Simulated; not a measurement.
Take CsPbCl₃ in the cubic perovskite structure (space group Pm-3m, No. 221; a = 5.7356 Å) as the base. Axes: x, y, z lie along the cube axes.

Computed with PBE, PAW, 420 eV (spin-orbit coupling left out).

A first run, uniaxial strain ε_yy = −0.94 %, gives secant values C11 ≈ 52 GPa and C12 ≈ 8.3 GPa from its stress. A second run applies isotropic strain +0.93 %.

### Question
What does linear elasticity predict for the bulk modulus −ΔP/(ΔV/V₀) in the second run, and what does the run give?

### Answer
Linear elasticity: (C11 + 2 C12)/3 = 23 GPa. The run gives 20 GPa; any difference comes from nonlinear terms at these strains and numerical noise.

No phonon test of stability was made. Many cubic perovskites are stable only at high temperature; tilts and polar distortions were not tested. This is not the structure that CsPbCl3 has at room temperature and ambient pressure.
